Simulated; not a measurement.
Seebeck coefficient (μV/K, mean over directions) of n-type GaP (F-43m) against carrier density, the program with PBEsol, rigid bands. Computed gap 1.45 eV; densities at which minority carriers matter at this gap, or further valleys turn the trend, are left out. Conductivity mass 0.34 mₑ (harmonic mean over directions), N_c = 4.1e19 cm⁻³ at 300 K.

```tsv
electron density	300 K	500 K
1e16 cm⁻³	-925	-999
1e17 cm⁻³	-726	-800
1e18 cm⁻³	-528	-602
3e18 cm⁻³	-434	-507
1e19 cm⁻³	-332	-405
3e19 cm⁻³	…	…
1e20 cm⁻³	-150	-217
3e20 cm⁻³	-89	-145
1e21 cm⁻³	…	-93
```

What belongs in the gaps?


- 3e19 cm⁻³, 300 K: -241
- 3e19 cm⁻³, 500 K: -312
- 1e21 cm⁻³, 300 K: -58

Rigid bands with a gap fixed in temperature, one relaxation time for all states, no polarons or phonon drag, and whether or not such doping can be reached. Spin-orbit coupling is left out.
